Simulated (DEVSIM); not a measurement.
**In0.49Ga0.51P n-p junction from an implanted or diffused profile**

Device: In0.49Ga0.51P n-p junction from an implanted or diffused profile, at 300 K.

| layer (left to right) | material | thickness (μm) | Na (cm⁻³) | τn (s) | τp (s) |
|---|---|---|---|---|---|
| 1 | In0.49Ga0.51P | 88.0 | 3.6e15 | 5.1e-9 | 5.1e-9 |

Added donor profile: 1.3e17 cm⁻³ × exp(−(x − 0.038 μm)²/(2·(0.21 μm)²)). Left contact: ohmic. Right contact: ohmic. Voltage is applied to the left contact. Recombination: SRH at mid-gap, radiative. Mobility is μmin + (μ − μmin)/(1 + (N/Nref)^α).

Constants are typed, rounded textbook-type inputs, not results; the design itself was drawn at random and stands for no fabricated device. Values at 300 K.

```csv
parameter,In0.49Ga0.51P
gap (eV),1.89
affinity (eV),4
permittivity,11.8
Nc (cm⁻³),9e17
Nv (cm⁻³),1.3e19
μn (cm²/Vs),1500
μp (cm²/Vs),80
"μn,min",400
"μp,min",15
"Nref,n",2e16
"Nref,p",1.5e17
αn,0.7
αp,0.8
B (cm³/s),1e-10
```

Simulated with DEVSIM: 1D drift-diffusion, Boltzmann statistics, complete ionisation; no tunnelling, impact ionisation, image-force lowering or self-heating.

```json
{
  "potential_step_across_the_device_at_zero_bias": "1.627 V",
  "Dark forward voltage at 1 A/cm²": "1.620 V"
}
```

Small-signal capacitance in reverse bias (quasi-static):

| V (V) | C (nF/cm²) |
|---|---|
| 0.1 | 12.2 |
| 0.25 | 11.7 |
| 0.5 | 11.0 |
| 0.75 | 10.5 |
| 1 | 9.96 |
| 1.5 | 9.16 |
| 2 | 8.53 |
| 2.5 | 8.01 |
| 3.25 | 7.40 |
| 4 | 6.90 |
| 5 | 6.38 |

Dark reverse current:

| V (V) | J (A/cm²) |
|---|---|
| 0.10 | 3.3e-14 |
| 0.25 | 6.8e-14 |
| 0.50 | 1.2e-13 |
| 0.75 | 1.7e-13 |
| 1.00 | 2.1e-13 |
| 1.50 | 2.8e-13 |
| 2.00 | 3.5e-13 |
| 2.50 | 4.2e-13 |
| 3.25 | 5.0e-13 |
| 4.00 | 5.8e-13 |
| 5.00 | 6.8e-13 |
